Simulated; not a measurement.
**Energy of MgS in a hypothetical PtS-type structure (space group No. 131) less that of rock-salt MgS, by level of theory**

No measured value is used here.

```csv
level (code),value (meV/atom)
PBE,390
PBEsol,…
PBE-D3(BJ),481
```

Task: Some entries are withheld; supply them.

Result: 
- PBEsol, value (meV/atom): 439

Each level is taken at its own relaxed cell. The program's density-functional and Hartree–Fock values are scalar-relativistic unless marked +SOC, with PAW data made under PBE.
